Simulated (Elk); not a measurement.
A self-consistent single point of LaBr2 (P6_3/mmc, 6 atoms in the cell) with Elk.

Level of theory: LDA (PW92), all-electron FP-LAPW, Elk's shipped species files, APW+lo basis with extra local orbitals in Elk 10.2.4.

```
LaBr2
1.0
    4.12943     0.00000     0.00000
   -2.06472     3.57619     0.00000
    0.00000     0.00000    15.23915
La Br
2 4
Direct
  0.00000   0.00000   0.75000
  0.00000   0.00000   0.25000
  0.33333   0.66667   0.12424
  0.66667   0.33333   0.87576
  0.66667   0.33333   0.62424
  0.33333   0.66667   0.37576
```

Reference input (self-consistent single point, DFT, PBEsol, all-electron FP-LAPW, Elk's shipped species files, APW+lo basis with extra local orbitals): xctype = 22; rgkmax = 7.5; stype = 0; swidth = 0.0001 Ha; ngridk = 5 5 2; tforce = true; gmaxvr = 18 1/bohr; lmaxapw = 10; lmaxo = 8; nxlo = 2; lorbcnd = true; lradstp = 2. This run's input differs from it in these lines:

```diff
@@ -4,3 +4,3 @@
 xctype
-  22
+  3
```

Log, with long lists cut:

```
│ Self-consistent loop started │
│ Loop number : 1 │
 total energy                :     -27438.4680549
│ Loop number : 2 │
 total energy                :     -27437.7429359
RMS change in Kohn-Sham potential (target) :   0.8390220736E-01 (  0.1000000000E-05)
Absolute change in total energy (target)   :   0.7251189953     (  0.1000000000E-03)
│ Loop number : 3 │
 total energy                :     -27436.2334166
RMS change in Kohn-Sham potential (target) :   0.8142361389E-01 (  0.1000000000E-05)
Absolute change in total energy (target)   :    1.690799052     (  0.1000000000E-03)
│ Loop number : 4 │
   [... lines left out ...]
Absolute change in total energy (target)   :   0.1217404890E-02 (  0.1000000000E-03)
│ Loop number : 14 │
 total energy                :     -27396.3802757
RMS change in Kohn-Sham potential (target) :   0.8067565887E-07 (  0.1000000000E-05)
Absolute change in total energy (target)   :   0.1540156445E-03 (  0.1000000000E-03)
│ Loop number : 15 │
 total energy                :     -27396.3803080
RMS change in Kohn-Sham potential (target) :   0.2376429245E-07 (  0.1000000000E-05)
Absolute change in total energy (target)   :   0.6240650691E-05 (  0.1000000000E-03)
Convergence targets achieved

│ Loop number : 16 │

Energies :
 Fermi                       :     0.166301163620
 total energy                :     -27396.3803151

Density of states at Fermi energy :    1234.098561
 (states/Hartree/unit cell)

Estimated indirect band gap :   0.1842833821E-02
 from k-point      4 to k-point      2
Estimated direct band gap   :   0.3456106917E-01
 at k-point      4

Charges :
 core                        :    164.0000000
 valence                     :    90.00000000
 interstitial                :    10.95432997
 muffin-tins (core leakage)
  species :    1 (La)
   atom    1                 :    54.53930203     (  0.2263098908E-03)
   atom    2                 :    54.53930203     (  0.2263098908E-03)
  species :    2 (Br)
   atom    1                 :    33.49176649     (  0.2390186983E-04)
   [... lines left out ...]
   total force               :     0.00000000   -0.00000000    0.01014455
   total magnitude           :     0.01014455
  atom :    4
   Hellmann-Feynman          :    -0.00000000    0.00000000    0.24236462
   IBS                       :     0.00000000   -0.00000000   -0.25250916
   total force               :    -0.00000000   -0.00000000   -0.01014455
   total magnitude           :     0.01014455
```

The run was spin-unpolarised. La(II) has one d electron, so a magnetic state may lie lower, and it was not tried here. The run converged in 16 iterations. The count includes the last loop, which Elk runs after its targets are met. 

The starting cell comes from a database of computed structures (which also holds hypothetical and non-ambient phases and stackings), without a prior relaxation at this level. Its lattice was rescaled by a random factor within 2.5 % of one. Values depend on the basis (sphere radii, cutoffs, local orbitals), which need not be converged. The log's line on a gap gives a spacing of levels on this mesh, which the program prints for metals too. The density of states at the Fermi energy comes from very few levels on this coarse mesh, broadened by only 0.0001 Ha, and is no measure of the crystal's true value.

Cost on one core of a shared machine: roughly 4 min.
